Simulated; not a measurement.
**Hf, response to strain**

The reference is Hf in the hcp (Mg type) structure (space group P6_3/mmc, No. 194; a = 3.117 Å, c = 4.950 Å; relaxed with 0.1 eV smearing).

Strains are applied to the cell and any free atomic positions relax.

Level of theory: LDA (PAW, spin-orbit coupling left out).

Candidates:
(a) isotropic strain −1.00 %
(b) isotropic strain −3.00 %
(c) isotropic strain +2.50 %
(d) isotropic strain +2.00 %
(e) isotropic strain +0.50 %

Notes on the quantities. energy relative to the base: free energy F.

Question: Order them by energy relative to the base, highest first.

Answer: (b) isotropic strain −3.00 % (+68 meV/atom), (c) isotropic strain +2.50 % (+41 meV/atom), (d) isotropic strain +2.00 % (+27 meV/atom), (a) isotropic strain −1.00 % (+7.2 meV/atom), (e) isotropic strain +0.50 % (+1.7 meV/atom)

Stability against distortions was not tested. The final runs are not spin-polarised.
